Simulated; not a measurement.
Planar faults of Sr

In-plane lattice held at the perfect crystal's. The layers also stayed at the perfect crystal's spacing, since the starting forces were already below the relaxation threshold of 0.01 eV/Å, so the zero excess heights are not relaxed values; energies per fault against the perfect crystal. Materials are held in the type named, stable or not.

Computed with PBE (plane waves to 420 eV, PAW). No spin–orbit coupling.

```
fault                  layers in the cell  energy (mJ/m²)  excess height (Å)
---------------------  ------------------  --------------  -----------------
extrinsic fault in 3C                  10              10               0.00
E fault in 2H                          11             -15               0.00
I1 fault in 2H                         12              -5               0.00
I2 fault in 2H                         14             -10               0.00
intrinsic fault in 3C                   8              10               0.00
twin boundary in 3C                    12      (withheld)               0.00
```

### Question
Fill in the missing entries.

### Answer

- twin boundary in 3C, energy (mJ/m²): 5
